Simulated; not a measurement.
**A computed series for KZnF3: element substitutions**

Take KZnF3 in the cubic perovskite structure (space group Pm-3m, No. 221) as the base.

```
CELL_PARAMETERS angstrom
      4.05302     0.00000     0.00000
      0.00000     4.05302     0.00000
      0.00000     0.00000     4.05302
ATOMIC_POSITIONS crystal
  K  0.00000 0.00000 0.00000
  Zn 0.50000 0.50000 0.50000
  F  0.00000 0.50000 0.50000
  F  0.50000 0.00000 0.50000
  F  0.50000 0.50000 0.00000
```

Each row replaces one element on all its sites; cell and atoms are relaxed.

Computed with PBEsol (plane waves to 420 eV, PAW, no spin-orbit coupling), earlier PAW set.

```json
[
 {"change": "base", "electron mass": "0.44 mₑ (at Γ)", "shortest interatomic distance": "2.027 Å", "band gap": "3.70 eV"},
 {"change": "Zn → V", "electron mass": "0.52 mₑ (at Γ)", "shortest interatomic distance": "2.053 Å", "band gap": "0.57 eV"},
 {"change": "Zn → Ge", "electron mass": "0.15, 1.3, 1.3 mₑ (at R)", "shortest interatomic distance": "[?]", "band gap": "[?]"},
 {"change": "F → Cl", "electron mass": "0.23 mₑ (at Γ)", "shortest interatomic distance": "[?]", "band gap": "[?]"}
]
```

What belongs in the blanks?


- Zn → Ge, shortest interatomic distance: 2.190 Å
- Zn → Ge, band gap: 1.66 eV
- F → Cl, shortest interatomic distance: 2.433 Å
- F → Cl, band gap: 1.54 eV

The Zn → V row is for ferromagnetic order (3 μB per cell); the other rows were run without spin polarisation. Other magnetic orders of KVF3, which the real material may have, were not ruled out. Effective masses come from finite differences of ±0.01 Å⁻¹. Whether these cells are dynamically stable was not tested. As relaxed here, KGeF3 and KZnCl3 are hypothetical phases, not in the database extracts checked. Many cubic perovskites are stable only at high temperature; tilts and polar distortions were not tested.

The program is an electronic-structure code.
